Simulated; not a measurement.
# Monolayer 1T PbI2 under +6 % biaxial strain

These are PBE (plane waves to 420 eV, PAW) values and carry that method's errors.

Slab: 3 atoms; k 9x9x1, smearing 0.025 eV, dipole-corrected; all atoms relaxed; start symmetry kept, larger cells not searched; no spin, no spin-orbit, no U.

```yaml
gap_of_the_slab_on_its_k_mesh: 2.25 eV
highest_filled_level_below_the_top_vacuum_level: 6.58 eV
energy_released_by_relaxation: 0.065 eV
cost: around 40 core-seconds (rough)
```
